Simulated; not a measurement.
Start from ZrO2 in the fluorite structure (space group Fm-3m, No. 225; a = 5.089 Å). Axes: x, y, z lie along the cube axes.

Method: r2SCAN, PAW, cutoff 500 eV, scalar-relativistic without spin-orbit coupling.

Now apply this change: biaxial strain −1.26 %, plane normal [001], relaxed out of plane (Cartesian); in-plane vectors clamped, the third vector and the atoms free.

### Question
How does this affect the out-of-plane strain?

### Answer
The out-of-plane strain amounts to +0.48 %.

### Question
Predict the new electron mass.

### Answer
The electron mass is 0.49 mₑ out of plane, 1.1 mₑ in plane (at Γ).

### Question
How does this affect the in-plane stress?

### Answer
The mean in-plane stress (compression positive) is +8.3 GPa.

The levels and masses belong to the bands next to the band gap. Effective masses come from finite differences of ±0.01 Å⁻¹. Whether these cells are dynamically stable was not tested. This is not the structure that ZrO2 has at room temperature and ambient pressure.
